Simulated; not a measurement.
Unnamed-code run on ZnGa2O4 (Fd-3m, 14 atoms in the cell): self-consistent single point.

Method of the run: PBE, PAW files (plane waves; the unnamed code).

The change in words: lattice scaled by 1.015; basis.ecutwfc: 420 eV → 250 eV. Reference geometry:
```
CELL_PARAMETERS angstrom
      0.00000     4.17624     4.17624
      4.17624     0.00000     4.17624
      4.17624     4.17624     0.00000
ATOMIC_POSITIONS crystal
  Zn 0.00000 0.00000 0.00000
  Zn 0.25000 0.25000 0.25000
  Ga 0.62500 0.12500 0.62500
  Ga 0.12500 0.62500 0.62500
  Ga 0.62500 0.62500 0.12500
  Ga 0.62500 0.62500 0.62500
  O  0.38700 0.83900 0.38700
  O  0.41100 0.86300 0.86300
  O  0.38700 0.38700 0.83900
  O  0.86300 0.41100 0.86300
  O  0.38700 0.38700 0.38700
  O  0.86300 0.86300 0.86300
  O  0.83900 0.38700 0.38700
  O  0.86300 0.86300 0.41100
```

Reference input (self-consistent single point, DFT, PBE, plane waves, PAW files): basis.ecutwfc = 420 eV; kpoints.mp_grid.grid = 6 6 6; hamiltonian.xc = pbe; hamiltonian.pseudopotentials = {kind: paw} (the program's default PAW files); scf.occupations.method = gaussian; scf.occupations.width = 0.01 eV. This run's input differs from it in these lines:

Unnamed-code input:
```diff
@@ -3,5 +3,5 @@
   lattice:
-    - [0.00000000, 4.17624500, 4.17624500]
-    - [4.17624500, 0.00000000, 4.17624500]
-    - [4.17624500, 4.17624500, 0.00000000]
+    - [0.00000000, 4.23888900, 4.23888900]
+    - [4.23888900, 0.00000000, 4.23888900]
+    - [4.23888900, 4.23888900, 0.00000000]
   atoms:
@@ -22,3 +22,3 @@
 basis:
-  ecutwfc: 420.0 eV
+  ecutwfc: 250.0 eV
 kpoints:
```

Output (repeated stretches shortened):

```
SCF iter   1: F=—  HF=-26301.768199 eV  |F-HF|=—  |Δ(HF+E_count)|=         —  Δρ=1.22e-1  dr2=9.37e0  ethr=3.10e-3  ⟨swp⟩=6.2  Hψ=4209  notcnv=0  defer=18
all-band conjugate gradients solve this SCF's bands
preconditioner: auto → Resta (q_TF=auto, 2.636 Å⁻¹)
SCF iter   2: F=—  HF=-26299.445132 eV  |F-HF|=—  |Δ(HF+E_count)|=    2.32e0  Δρ=6.03e-2  dr2=2.60e0  ethr=3.10e-3  ⟨swp⟩=2.1  Hψ=2027  notcnv=0  defer=104
   [... lines left out ...]
SCF iter   7: F=—  HF=-26298.264759 eV  |F-HF|=—  |Δ(HF+E_count)|=   1.45e-4  Δρ=1.67e-4  dr2=2.89e-5  ethr=1.80e-7  ⟨swp⟩=2.0  Hψ=2062  notcnv=0  defer=104
SCF iter   8: F=—  HF=-26298.266480 eV  |F-HF|=—  |Δ(HF+E_count)|=   1.72e-3  Δρ=5.47e-5  dr2=2.43e-6  ethr=2.33e-8  ⟨swp⟩=2.0  Hψ=2062  notcnv=0  defer=104
SCF iter   9: F=—  HF=-26298.266483 eV  |F-HF|=—  |Δ(HF+E_count)|=   2.47e-6  Δρ=9.58e-6  dr2=1.37e-7  ethr=1.96e-9  ⟨swp⟩=2.0  Hψ=1632  notcnv=0  defer=104
SCF iter  10: F=-26298.266483 eV  HF=-26298.266483 eV  |F-HF|=9.12e-9  |Δ(HF+E_count)|=   2.09e-7  Δρ=2.71e-6  dr2=6.98e-9  ethr=8.06e-11  ⟨swp⟩=10.9  Hψ=5006  notcnv=0
SCF 1 converged in 10 iterations: F = -26298.266483 eV  dr2 = 6.98e-9
Free energy (F): -26298.266483 eV
Internal energy: -26298.266483 eV  (E = F + TS)
E sigma→0 (E₀):  -26298.266483 eV
Fermi energy:    8.491098 eV
--- Forces (eV/Å), atoms counted from 1 ---
  atom   1  Zn     0.00000000    -0.00000000    -0.00000000
  atom   2  Zn     0.00000000     0.00000000     0.00000000
  atom   3  Ga    -0.00000000     0.00000000    -0.00000000
  atom   4  Ga    -0.00000000     0.00000000     0.00000000
  atom   5  Ga     0.00000000    -0.00000000     0.00000000
  atom   6  Ga    -0.00000000     0.00000000    -0.00000000
  atom   7  O      0.01555829    -0.01555829     0.01555829
  atom   8  O      0.01555829    -0.01555829    -0.01555829
  atom   9  O      0.01555829     0.01555829    -0.01555829
   [... lines left out ...]
  atom  14  O     -0.01555829    -0.01555829     0.01555829
--- Stress (GPa, compression-positive) ---
       -4.280930      -0.000000      -0.000000
        0.000000      -4.280930       0.000000
       -0.000000       0.000000      -4.280930
  P = ⅓ Tr σ = -4.2809 GPa (-42.809 kbar)
  The stress holds the Pulay correction. Without it, at fixed plane waves, as pw.x and ABINIT print it: P = -96.6086 GPa
```

The run converged in 10 iterations. Against the reference run the free energy rises by 1.15 eV/atom, the pressure goes from 6.82 to -4.28 GPa, the largest force goes from 0.330 to 0.027 eV/Å and the gap on the mesh goes from 2.593 to 2.185 eV.

The starting cell has typed, rounded lattice constants, without a prior relaxation at this level. Its lattice was rescaled by a random factor within 2.5 % of one. For this run, on top of that: lattice scaled by 1.015. The unnamed code's pressure includes its estimate of the finite-basis (Pulay) stress. Without the estimate this run gives -96.61 GPa. The cutoff lies below the one recommended for these files.
